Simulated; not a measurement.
Consider YCo3B2 (space group P6/mmm, No. 191; a = 4.947 Å, c = 2.980 Å; non-magnetic).

Level of theory: plane-wave PAW DFT at the PBEsol level (unnamed code 420 eV), without spin-orbit coupling.

Base values:

| Property | Value |
|---|---|
| Shortest interatomic distance | 2.064 Å |
| Band gap | zero |

Modification: spin polarisation is switched off and the cell is relaxed again.

**Question.** Predict the new shortest interatomic distance, energy relative to the base and band gap.

**Answer.** The shortest interatomic distance stays 2.064 Å; the energy hardly moves (to 0.01 eV only: unlike meshes or grids); the band gap is still zero.

No phonon test of stability was made. Starting moments died away, wholly or in part, for the base; another magnetic solution may exist. The final runs are not spin-polarised.
